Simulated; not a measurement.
Start of a relaxation of tetragonal ZrO2 (0 0 1) on diamond (0 0 1) (film strained to the substrate, faces as cut), prepared with a machine-learned potential:

```xyz
49
Lattice="3.5715 0.0000 -0.0040 0.0000 3.5715 0.0207 -0.7774 0.6221 28.9875" Properties=species:S:1:pos:R:3 pbc="T T T"
C     -0.1378     3.4384     1.3111
C      1.6425     1.6465     1.2987
C      0.6719     0.8384     0.4820
C      2.6145     2.4671     0.5024
C      1.6495     3.4291     3.1211
C     -0.1378     1.6439     3.1004
C      2.5316     0.7459     2.2173
C      0.7627     2.5480     2.2301
C     -0.1340     3.4233     4.9065
C      1.6514     1.6375     4.8941
C      0.7570     0.7490     3.9958
C      2.5451     2.5325     4.0048
C      1.6538     3.4155     6.6902
C     -0.1324     1.6298     6.6815
C      2.5460     0.7400     5.7809
C      0.7606     2.5262     5.7936
C     -0.1299     3.4070     8.4771
C      1.6545     1.6199     8.4648
C      0.7619     0.7320     7.5673
C      2.5478     2.5177     7.5766
C      1.6602     3.3921    10.2627
C     -0.1330     1.6136    10.2540
C      2.5488     0.7222     9.3515
C      0.7631     2.5083     9.3639
C     -0.0949     3.4148    12.0517
C      1.6248     1.5636    12.0395
C      0.7632     0.7118    11.1219
C      2.5499     2.4960    11.1673
C      1.9672     3.0579    13.8039
C     -0.4272     1.8760    13.7870
C      2.5474     0.6919    12.9354
C      0.7670     2.4853    12.9497
Zr    -0.0690     3.2948    16.3629
Zr     1.6744     1.4780    18.9742
O      1.7011     3.3402    15.1588
O      1.6894     3.2756    17.8242
O     -0.0971     1.5418    15.0510
O     -0.1030     1.5046    17.5341
Zr    -0.1115     3.1199    21.6176
Zr     1.7063     1.3171    24.2350
O      1.6735     3.1850    20.4961
O      1.6800     3.1106    23.1430
O     -0.1108     1.3939    20.1331
O     -0.1041     1.3301    22.7883
Zr    -0.0741     3.1516    26.8607
O      1.7112     3.1204    25.7350
O      1.7232     3.1936    28.1878
O     -0.0784     1.3433    25.4711
O     -0.0258     1.3684    28.1317
```

Calculation: PBE (plane waves to 420 eV, PAW). Spin–orbit coupling is left out; the runs are not spin-polarised. Its k-point mesh 7×7×1, Fermi–Dirac width 0.05 eV.

Held fixed: cell quantities a, b, gamma; free forces relaxed under 0.04 eV/Å.

Task: What does it relax into, and how much energy is released?

Result: The energy falls by 1.141 eV, and the end has space group C2.

```xyz
49
Lattice="3.5715 0.0000 -0.0050 0.0000 3.5715 0.0229 -0.7858 0.6407 28.7847" Properties=species:S:1:pos:R:3 pbc="T T T"
C     -0.1709     3.3987     1.2716
C      1.6102     1.6127     1.2575
C      0.4273     1.0155     0.4218
C      2.7837     2.2284     0.4404
C      1.6178     3.3882     3.0907
C     -0.1695     1.6042     3.0466
C      2.4701     0.6777     2.1591
C      0.7611     2.5404     2.1749
C     -0.1659     3.3777     4.8612
C      1.6193     1.5919     4.8473
C      0.7220     0.7083     3.9494
C      2.5147     2.4871     3.9591
C      1.6222     3.3660     6.6454
C     -0.1640     1.5805     6.6350
C      2.5123     0.6920     5.7332
C      0.7292     2.4804     5.7474
C     -0.1599     3.3562     8.4331
C      1.6230     1.5674     8.4191
C      0.7302     0.6819     7.5209
C      2.5162     2.4674     7.5315
C      1.6301     3.3398    10.2171
C     -0.1622     1.5606    10.2072
C      2.5184     0.6701     9.3052
C      0.7329     2.4562     9.3191
C     -0.1181     3.3698    12.0051
C      1.5911     1.5075    11.9936
C      0.7346     0.6599    11.0761
C      2.5216     2.4434    11.1196
C      1.9194     3.0256    13.7448
C     -0.4389     1.8110    13.7260
C      2.5212     0.6414    12.8951
C      0.7349     2.4330    12.9087
Zr    -0.0538     3.3457    16.3295
Zr     1.7587     1.5548    18.8779
O      1.7046     3.2883    15.0965
O      1.7529     3.3499    17.6990
O     -0.1356     1.5521    15.0365
O     -0.0225     1.5587    17.4979
Zr    -0.0219     3.3233    21.4828
Zr     1.7682     1.5196    24.0603
O      1.7619     3.3318    20.3239
O      1.7651     3.3152    22.9133
O     -0.0240     1.5477    20.0392
O     -0.0210     1.5308    22.6283
Zr    -0.0259     3.2685    26.6363
O      1.7645     3.3058    25.4545
O      1.7462     3.1795    27.9149
O     -0.0151     1.5106    25.2530
O     -0.0891     1.4486    27.8549
```
